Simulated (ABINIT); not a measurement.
Input and output of a self-consistent single point for AuBr (I4_1/amd, 8 atoms in the cell) (ABINIT).

Method: PBEsol, PAW (JTH v2.0 PBE PAW, files made for PBE) (plane waves; ABINIT 10.0.3).

The change in words: lattice scaled by 0.98. Reference geometry:
```yaml
crystal:
  lattice:
    - [-3.58466, 3.58466, 4.58394]
    - [3.58466, -3.58466, 4.58394]
    - [3.58466, 3.58466, -4.58394]
  atoms:
    - { symbol: Au, position: [0.87500, 0.62500, 0.75000] }
    - { symbol: Au, position: [0.37500, 0.12500, 0.25000] }
    - { symbol: Au, position: [0.87500, 0.12500, 0.25000] }
    - { symbol: Au, position: [0.87500, 0.12500, 0.75000] }
    - { symbol: Br, position: [0.44733, 0.94733, 0.50000] }
    - { symbol: Br, position: [0.69733, 0.69733, 0.00000] }
    - { symbol: Br, position: [0.30267, 0.30267, 0.00000] }
    - { symbol: Br, position: [0.05267, 0.55267, 0.50000] }
```

Reference input (self-consistent single point, DFT, PBEsol, plane waves, PAW (JTH v2.0 PBE PAW, files made for PBE)): pseudos = [Au.GGA_PBE-JTH.xml, Br.GGA_PBE-JTH.xml]; ecut = 707 eV; pawecutdg = 1415 eV; pawxcdev = 0; ixc = -116133; occopt = 1; ngkpt = 3 3 3; nshiftk = 1; shiftk = 0 0 0; potentials = JTH v2.0 PBE PAW; nband = 38; kptopt = 1. This run's input differs from it in these lines:

```diff
@@ -3,7 +3,7 @@
 pseudos "Au.GGA_PBE-JTH.xml, Br.GGA_PBE-JTH.xml"
-acell 6.8346203051 6.8346203051 6.8346203051 Angstrom
+acell 6.6979279076 6.6979279076 6.6979279076 Angstrom
 rprim
-        -0.5244856100    0.5244856100    0.6706934395
-         0.5244856100   -0.5244856100    0.6706934395
-         0.5244856100    0.5244856100   -0.6706934395
+        -0.5244856392    0.5244856392    0.6706933938
+         0.5244856392   -0.5244856392    0.6706933938
+         0.5244856392    0.5244856392   -0.6706933938
 natom 8
```

Log, with long lists cut:

```
--- !BeginCycle
solver: {iscf: 17, nstep: 80, nline: 4, wfoptalg: 10, }
tolerances: {toldfe: 1.00E-09, }
...

     iter   Etot(hartree)      deltaE(h)  residm     nres2
 ETOT  1  -190.78399803050    -1.908E+02 4.467E-02 6.816E+01
 ETOT  2  -191.37031115865    -5.863E-01 2.869E-03 6.158E+01
 ETOT  3  -191.17983544290     1.905E-01 4.731E-03 2.194E+01
 ETOT  4  -191.16562533803     1.421E-02 2.538E-03 6.618E+00
 ETOT  5  -191.18175784134    -1.613E-02 1.213E-03 6.401E+00
   [... 18 lines left out ...]
 ETOT 24  -191.18507034774    -1.259E-08 2.362E-05 1.504E-06
 ETOT 25  -191.18507034646     1.277E-09 2.000E-05 2.434E-08
 ETOT 26  -191.18507034715    -6.827E-10 2.117E-05 1.071E-07
 ETOT 27  -191.18507034704     1.105E-10 1.775E-05 1.903E-08
 At SCF step   27, etot is converged :
  for the second time, diff in etot=  1.105E-10 < toldfe=  1.000E-09

 Cartesian components of stress tensor (hartree/bohr^3)
  sigma(1 1)= -7.42517311E-05  sigma(3 2)=  0.00000000E+00
  sigma(2 2)= -7.42517311E-05  sigma(3 1)=  0.00000000E+00
  sigma(3 3)= -1.14035752E-04  sigma(2 1)=  0.00000000E+00

 ----iterations are completed or convergence reached----

 reduced coordinates (array xred) for    8 atoms
       0.875000000000      0.625000000000      0.750000000000
       0.375000000000      0.125000000000      0.250000000000
       0.875000000000      0.125000000000      0.250000000000
       0.875000000000      0.125000000000      0.750000000000
       0.447330000000      0.947330000000      0.500000000000
       0.697330000000      0.697330000000      0.000000000000
   [... lines left out ...]
 Fermi (or HOMO) energy (hartree) =   0.03270   Average Vxc (hartree)=  -0.33698
 Fermi (or HOMO) energy (eV) =   0.88990   Average Vxc (eV)=  -9.16982
   [... lines left out ...]
local_psp           : -1.36666728954521E+02
total_energy        : -1.91185256278392E+02
total_energy_eV     : -5.20241539696379E+03
...

-Cartesian components of stress tensor (GPa)         [Pressure=  2.5747E+00 GPa]
- sigma(1 1)= -2.18456098E+00  sigma(3 2)=  0.00000000E+00
- sigma(2 2)= -2.18456098E+00  sigma(3 1)=  0.00000000E+00
- sigma(3 3)= -3.35504709E+00  sigma(2 1)=  0.00000000E+00

 Calculation completed.
```

The run converged in 27 iterations. Against the reference run the free energy rises by 8.3 meV/atom, the pressure goes from -0.85 to 2.57 GPa, the largest force goes from 0.048 to 0.762 eV/Å and the gap on the mesh goes from 1.942 to 1.687 eV.

The starting cell comes from a database of computed structures (which also holds hypothetical and non-ambient phases and stackings), without a prior relaxation at this level. For this run, on top of that: lattice scaled by 0.98. Spin-orbit coupling is off. The potentials were made for another functional than the one used.

Cost on one core of a shared machine: roughly 2 min.
